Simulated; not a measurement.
The reference is GaP in the zinc blende structure (space group F-43m, No. 216; a = 5.439 Å). Axes: x, y, z lie along the cube axes.

Level of theory: PBEsol, PAW, cutoff 420 eV, no SOC.

Before the change:

- Band gap = 1.45 eV
- Smallest direct gap = 1.80 eV

One thing is altered: biaxial strain −0.83 %, plane normal [111], relaxed out of plane (Cartesian); in-plane vectors clamped, the third vector and the atoms free.

Q: Predict the new ratio −ε⊥/ε∥, band gap and smallest direct gap.

A: The ratio −ε⊥/ε∥ comes out as 0.46; the band gap decreases by 0.066 eV, from 1.45 eV to 1.39 eV; the smallest direct gap increases by 0.06 eV to 1.86 eV.

No phonon test of stability was made.
